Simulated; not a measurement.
Starting structure for a constructed model of the (100) surface of fcc Pd, a layer of Sc in place of the second plane (bottom of the slab: a bare face, its two planes held).

```xyz
6
Lattice="2.7886 0.0000 0.0000 0.0000 2.7886 0.0000 0.0000 0.0000 26.5000" Properties=species:S:1:pos:R:3 pbc="T T T"
Pd     1.3943     1.3943     8.1344
Pd     0.0000     0.0000    10.1062
Pd     1.3943     1.3943    12.0781
Pd     0.0000     0.0000    14.0499
Sc     1.3943     1.3943    16.2078
Pd     0.0000     0.0000    18.3656
```

Method: PBE (plane waves to 420 eV, PAW).

Model: 6-atom slab, 10.2 Å thick at the start (thin: gaps and levels are the slab's own), 13x13x1 mesh, Fermi-Dirac 0.1 eV, dipole correction, 2 atoms held, the rest relaxed; held to the start's symmetry, so lower structures may exist; no spin, no spin-orbit, no U. Held atoms (counted from 1): 1, 2.

Task: Which atoms move most when this structure relaxes, how far, and what energy is gained?

Result: the energy falls by 0.23 eV. It is one candidate, not shown to be the stable structure of the face. Moves over a fifth of the largest (Å, atoms counted from 1):

| atom | Δx | Δy | Δz |
|---|---|---|---|
| Pd6 | 0.00 | 0.00 | -0.32 |
| Pd4 | 0.00 | 0.00 | 0.10 |
| Sc5 | 0.00 | 0.00 | -0.09 |

Path of the relaxation:

```tsv
step	E − E_final (eV)	largest force component (eV/Å)
1	0.231	1.155
2	0.014	0.172
3	0.001	0.077
4	0.000	0.005
```
